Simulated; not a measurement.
Structure of amorphous In9Ga9Zn9O37K2 (periodic cell):

```xyz
66
Lattice="9.4000 -0.3551 0.0325 -0.3551 9.2059 0.0891 0.0325 0.0891 9.9572" Properties=species:S:1:pos:R:3 pbc="T T T"
In     0.0577     9.1275     0.3151
In     4.0793     2.6318     8.2460
In     4.1966     1.0857     1.3213
In     6.8889     2.3109     0.0614
In     2.1655     7.1970     5.0168
In     6.1302     5.3294     8.0963
In    -0.2173     7.4251     7.6479
In     2.7083     3.6214     3.4756
In     1.1659     1.4547     6.1504
Ga     7.9883     5.4953     0.4420
Ga     5.7113     8.4347     9.6086
Ga     4.4023     4.7764     5.7417
Ga     2.9328     7.4040     1.1327
Ga     5.5775     8.1095     6.3250
Ga     0.1227     6.9380     2.7830
Ga     6.7790     2.5016     6.0038
Ga     4.2759     4.5142     0.8509
Ga     1.1686     3.3742     0.5063
Zn     2.4180     5.5822     8.3389
Zn     7.7793     5.4335     5.4039
Zn     4.2286     0.9374     4.9897
Zn     1.3684     0.8011     3.0804
Zn     9.1098     3.5753     7.9467
Zn     8.0971     0.4177     7.6611
Zn    -0.1468     4.1957     3.5543
Zn     2.8226     8.7359     8.1133
Zn     5.8997     3.3374     3.2960
O      1.0882     9.0325     4.9579
O      4.0822     4.6956     7.6148
O      6.1917     0.7809     5.5987
O      1.2504     4.3757     2.1154
O      3.3146     2.9516     0.3979
O      4.6883     8.2046     1.3072
O      8.6458     2.0682     6.7467
O      0.0881     6.1691     4.5215
O      0.9828     2.5994     4.3186
O      3.1974     1.2877     6.8794
O      5.8748     5.9592     5.8850
O      4.4850     4.5814     2.6825
O      8.0699     5.5042     2.2782
O      6.2740     3.1179     7.6975
O      5.9603     4.2899     0.1250
O      3.2623     5.8904     0.1386
O      7.6762     0.3593     9.5910
O      1.5301     3.8302     8.6012
O      4.7404     8.0148     8.0247
O      2.7951     5.1473     4.9881
O      2.0191     7.2075     2.7292
O      0.0666     7.0532     9.7649
O      6.1239     1.9213     2.0114
O      9.0144     8.3089     2.4195
O      1.8730     7.1055     7.2430
O      2.2911     8.8783     0.1545
O      0.7450     1.7307     1.2234
O      4.9071     3.0961     5.1138
O      6.7668     6.7927     9.4854
O      0.6677     0.2663     7.9680
O      7.4933     3.5616     4.5189
O      7.4608     8.0230     6.6600
O      3.3217     1.4850     3.2018
O      5.1851     1.2004     9.3754
O      8.2370     5.2138     7.3302
O      8.6021     3.7396     9.9470
O      4.1218     8.1105     5.0892
K      7.8303     0.7115     3.5163
K      5.8013     6.8559     3.1572
```

Method: PBE, scalar-relativistic without spin-orbit coupling (plane waves to 420 eV, PAW).

A CHGNet melt-quench gave the starting glass, which DFT then relaxed. O atoms were pushed apart under 1.9 Å during the dynamics, to hinder bonds among them. The hot cell started wider than the set density and was brought back towards it in steps. It is the lowest in DFT energy of 2 quenches. It is a model cell: composition and starting density were chosen by hand, and all elements were melted together. No dispersion term was used. Its density started from a set value of 5.63 and ended at 5.63 g/cm³. The quench (nominally 210 K/ps over its main leg) was far faster than any real one, so the model tends to hold more defects than a real film. A cell of this size samples the disorder only roughly. The volume was held where the preparation left it and the shape relaxed, at a PBE pressure of 0.7 GPa. Stress components on the final sampling reach 0.8 GPa.

Neighbours within In-In 3.12 Å, In-Ga 2.90 Å, In-Zn 2.90 Å, In-O 2.62 Å, In-K 3.79 Å, Ga-Ga 2.68 Å, Ga-Zn 2.68 Å, Ga-O 2.52 Å, Ga-K 3.58 Å, Zn-Zn 2.68 Å, Zn-O 2.48 Å, Zn-K 3.58 Å, O-O 1.58 Å, O-K 3.23 Å, K-K 4.47 Å count as bonded. Two cations that share two anions don't count as bonded, nor two that share one unless they lie closer than In-In 3.04 Å, In-Ga 2.82 Å, In-Zn 2.82 Å, In-K 3.69 Å, Ga-Ga 2.61 Å, Ga-Zn 2.61 Å, Ga-K 3.48 Å, Zn-Zn 2.61 Å, Zn-K 3.48 Å, K-K 4.34 Å.

Task: Give the coordination numbers, mean bond lengths and angles.

Result: 
- Mean coordination of In by anions: 5.56 (4 with 5, 5 with 6)
- Mean coordination of Ga by anions: 4.56 (4 with 4, 5 with 5)
- Mean coordination of Zn by anions: 4.33 (6 with 4, 3 with 5); 1 close contacts or bonds to cations besides
- Mean coordination of O: 3.78 (11 with 3, 23 with 4, 3 with 5)
- Mean coordination of K by anions: 5.00 (2 with 5); 3 close contacts or bonds to cations besides
- Mean In-O bond: 2.207 Å (spread 0.086 Å, 50 counted)
- Mean Ga-O bond: 1.948 Å (spread 0.124 Å, 41 counted)
- Mean Zn-O bond: 2.057 Å (spread 0.099 Å, 39 counted)
- Mean O-K bond: 2.760 Å (spread 0.191 Å, 10 counted)
- Bond angle at In: mean 104.8°, spread 29.1°
- Bond angle at Ga: mean 107.4°, spread 21.4°
- Bond angle at Zn: mean 106.8°, spread 22.8°
- Bond angle at O: mean 109.1°, spread 17.2°
- Bond angle at K: mean 101.4°, spread 32.5°

Task: List the pairs of like atoms that count as bonded by the rules above.

Result: K65-K66 (3.52 Å).
